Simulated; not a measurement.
CsCl-type TlI (high-temperature phase), treated with LDA (PAW).

Run with plane-wave cutoff 520 eV, 8×8×8 k mesh, Fermi–Dirac smearing 0.01 eV, scalar-relativistic PAW data made under PBE.

Cell (measured lattice):

```yaml
crystal:
  lattice:
    - [4.20500, 0.00000, 0.00000]
    - [0.00000, 4.20500, 0.00000]
    - [0.00000, 0.00000, 4.20500]
  atoms:
    - { symbol: Tl, position: [0.00000, 0.00000, 0.00000] }
    - { symbol: I, position: [0.50000, 0.50000, 0.50000] }
```

Question: What does this level give for the band gap, smallest direct gap on the k points sampled and direct gap at Γ?

Answer: 
- band gap = 1.48 eV
- smallest direct gap on the k points sampled = 1.82 eV
- direct gap at Γ = 6.69 eV

Note: cell and atoms aren't relaxed at this level (pressure -2.2 GPa).

Spin–orbit coupling is not included; with these elements it can move the gap by several tenths of an eV or more.

The result took very roughly 8 core-seconds.
